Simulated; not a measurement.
```
CELL_PARAMETERS angstrom
      4.06172     0.00000    -0.09340
      0.00000     4.06279     0.00002
     -0.01881     0.00013    30.51344
ATOMIC_POSITIONS crystal
  As 0.93574 0.61432 0.14062
  As 0.41682 0.11431 0.04687
  As 0.97027 0.61431 0.32885
  As 0.45305 0.11431 0.23477
  As 0.99150 0.61429 0.51841
  As 0.48984 0.11429 0.42301
  Ga 0.94439 0.11432 0.18751
  Ga 0.42710 0.61431 0.09272
  Ga 0.98151 0.11431 0.37583
  Ga 0.46157 0.61431 0.28166
  Ga 0.47533 0.61429 0.46990
  N  0.84700 0.11426 0.67239
  N  0.34631 0.61429 0.67060
  N  0.34211 0.11431 0.59869
  N  0.82971 0.61431 0.60269
  N  0.87344 0.11427 0.81437
  N  0.37339 0.61428 0.81345
  N  0.36032 0.11427 0.74280
  N  0.86059 0.61429 0.74413
  N  0.89907 0.11426 0.95502
  N  0.39950 0.61427 0.95800
  N  0.38646 0.11426 0.88550
  N  0.88664 0.61427 0.88671
  Ti 0.34754 0.11428 0.67111
  Ti 0.84497 0.61428 0.66999
  Ti 0.85618 0.11430 0.58079
  Ti 0.33076 0.61431 0.60208
  Ti 0.37319 0.11427 0.81348
  Ti 0.87422 0.61427 0.81687
  Ti 0.86075 0.11427 0.74376
  Ti 0.35946 0.61428 0.73988
  Ti 0.40078 0.11427 0.96459
  Ti 0.89868 0.61426 0.95383
  Ti 0.88640 0.11426 0.88588
  Ti 0.38662 0.61427 0.88599
```

The first 11 atoms are the substrate (GaAs-zb), the rest the film (TiN-rs).

The numbers are results of PBE (plane waves to 420 eV, PAW), not measurements. Spin–orbit coupling is left out; the runs are not spin-polarised; PBE gaps are too small against experiment. Its k-point mesh 8×8×1, Fermi–Dirac width 0.05 eV.

Question: Describe the bonding at the interfaces and give the barriers.

Answer: A periodic stack without vacuum, rock-salt TiN (0 0 1) on zinc-blende GaAs (0 0 1) (film strained to the substrate, faces as cut): substrate slab As6Ga5, film N12Ti12, surface cells [[1, 0], [1, 1]] and [[0, -1], [2, 1]], film strained by -4.3 and -4.3 %, faces As/As and NTi/NTi as cut (like faces can put a slab off its formula). This is one of the registries tried. The two interfaces differ, and the potential drops across the thin GaAs layer by more than either barrier, so the mid-layer barriers below are not those of either interface by itself.
```
Quantity                                                                                   Result
--------------------------------------------------------------------------------  ---------------
interface area                                                                            16.5 Å²
period                                                                                    30.50 Å
gaps between the outermost planes at the two interfaces                           1.90 and 2.51 Å
As–Ti contacts across the interfaces within 1.22 times the sum of covalent radii   4, mean 2.77 Å
hole barrier (PBE, at the middle of a substrate layer that carries a field)               0.07 eV
electron barrier (PBE, at the middle of a substrate layer that carries a field)           0.09 eV
slope of the mean potential energy in the substrate                                -1.8 MV/cm × e
```
